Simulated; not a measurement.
## CsSnI3: pressure series

Base system: CsSnI3 in the cubic perovskite structure (space group Pm-3m, No. 221).

```xyz
5
Lattice="6.2244 0.0000 0.0000 0.0000 6.2244 0.0000 0.0000 0.0000 6.2244" Properties=species:S:1:pos:R:3 pbc="T T T"
Cs     0.0000     0.0000     0.0000
Sn     3.1122     3.1122     3.1122
I      0.0000     3.1122     3.1122
I      3.1122     3.1122     0.0000
I      3.1122     0.0000     3.1122
```

Cell and atoms are relaxed at each pressure.

All numbers come from Kohn–Sham DFT with the r2SCAN functional, run with PAW and 500 eV plane waves, spin-orbit coupling left out.

```
variant           volume per atom  band gap
----------------  ---------------  --------
base                     48.23 Å³   0.46 eV
pressure −2 GPa          57.17 Å³   1.14 eV
pressure −1 GPa          51.53 Å³   0.76 eV
pressure 3 GPa           42.42 Å³      zero
pressure 7 GPa           38.19 Å³      zero
pressure 15 GPa          33.42 Å³      zero
pressure 30 GPa          28.77 Å³      zero
pressure 50 GPa          25.44 Å³      zero
pressure 75 GPa          22.88 Å³      zero
pressure 100 GPa         21.11 Å³      zero
```

The mesh was chosen for an insulator and is coarse for the gapless case. With I present, leaving out spin-orbit coupling can change the band edges. Load acts through the strain it causes; cell and atoms are relaxed under it. Stability against distortions was not tested. Competing high-pressure phases were not computed. The final runs are not spin-polarised. Many cubic perovskites are stable only at high temperature; tilts and polar distortions were not tested. A zero or small gap of CsSnI3 under pressure 3 GPa, CsSnI3 under pressure 7 GPa, CsSnI3 under pressure 15 GPa and CsSnI3 under pressure 30 GPa can be the functional's error rather than a property of the material.
